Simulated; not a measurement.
We look at the formation energy of IrO2 (rutile, P4₂/mnm) from the elements. Reaction: Ir (fcc) + O2 (gas) → IrO2 (rutile). The sign is products less reactants. The value is per atom of the solid.

IrO2 (rutile, P4₂/mnm), 6 atoms in the cell; metallic (partly filled levels) with PBE; spin state with PBE: run without spin. Conventional cell: a = b = 4.529 Å, c = 3.180 Å, α = β = γ = 90.00°.

The program with PAW potentials; structures come from PBE relaxations, nuclei static, no net charge. The program runs with its default PAW set. Other levels take these structures. The lattices are those relaxed with PBE, so at other levels the solids can be strained, which adds to the spread. A dispersion term (D3(BJ), or D4 for r2SCAN) was computed beside these levels and is taken off wherever the name lacks it. The runs are scalar-relativistic, without spin-orbit coupling. The d electrons get no Hubbard U.

Measured enthalpy at 298 K, from tabulated formation enthalpies: -0.84 eV/atom (as tabulated in Friedrich and co-workers, 2018, arXiv:1811.08952, where sources disagree). It holds thermal and zero-point parts that the computed values lack, which would shift all levels alike, taken here as about 0.04 eV/atom at most.

### Question
Give the error of each level (PBE, LDA, PBEsol, RPBE, r2SCAN) against measurement.

### Answer
| Method | computed (eV/atom) | computed less measured |
|---|---|---|
| PBEsol | -0.88 | -0.04 |
| PBE | -0.79 | 0.05 |
| r2SCAN | -0.95 | -0.11 |
| RPBE | -0.61 | 0.23 |
| LDA | -1.15 | -0.31 |

PBEsol comes closest as the numbers stand, but a common shift within 0.04 eV/atom could hand that to PBE; LDA misses by 0.31 eV/atom.
